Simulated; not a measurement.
# BP: energy against volume

BP (zinc blende, F-43m, 11.319 Å³/atom at rest, cube axes along x, y and z) under an equal strain ε along all three axes. LDA in a plane-wave DFT program (PAW, default set), 420 eV, 13×13×13 Γ-centred mesh, Fermi-Dirac smearing 0.05 eV; ions are relaxed within the symmetry of each cell.

Here V stands for volume and E for E less E0.

| volume (Å³/atom) | E less E0 (meV/atom) | pressure (GPa) |
|---|---|---|
| 10.653 | 23.58 | 11.91 |
| 10.817 | 13.08 | 8.66 |
| 10.983 | 5.72 | 5.59 |
| 11.150 | 1.40 | 2.71 |
| 11.319 | 0.00 | -0.01 |
| 11.489 | 1.39 | -2.56 |
| 11.662 | 5.45 | -4.96 |
| 11.836 | 12.08 | -7.22 |
| 12.012 | 21.17 | -9.33 |
| 12.368 | ? | ? |

**Question.** Fit E against V with the third-order Birch-Murnaghan form, a cubic in V^(-2/3), and predict the withheld value at V = 12.368.

**Answer.** With u = V^(-2/3) - 0.198, the rows have u = 0.008547, 0.006454, 0.004389, 0.002363, 0.000363, -0.001598, -0.003546, -0.005456, -0.007341. Least squares gives E = 0.054 - 262.77·u + 354585·u² - 203479·u³. Residuals (row less fit): -0.004, 0.007, 0.006, -0.010, -0.005, 0.010, -0.003, 0.004, -0.002; standard error 0.008 (degrees of freedom: 5). Its minimum lies at u = 0.000371, so V0 = (0.198371)^(-3/2) = 11.32. There d²E/du² = 708700, so B0 = (4/9) × 11.32^(-7/3) × 708700 × 0.160218 = 175 GPa (the last factor turns the table's units into GPa). At the withheld row, u = -0.011018, so E = 0.054 - 262.77 × (-0.011018) + 354585 × (-0.011018)² - 203479 × (-0.011018)³ = 46.267 meV/atom. The calculation gives 46.34 meV/atom, 0.073 meV/atom above the prediction (0.2 % of the range of E in the table). The row lies outside the fitted rows, so this is an extrapolation. From the scatter of the fitted rows alone, a prediction at this place has a standard error of 0.034 meV/atom, so the miss is 2.1 times that.

Other structures, which can take over under pressure, weren't tried. Rows are the converged runs of the series near zero and its far end; series whose fitted rows scatter by over a few per cent of the range, as at a crossing or softening among them, aren't shown in this form.
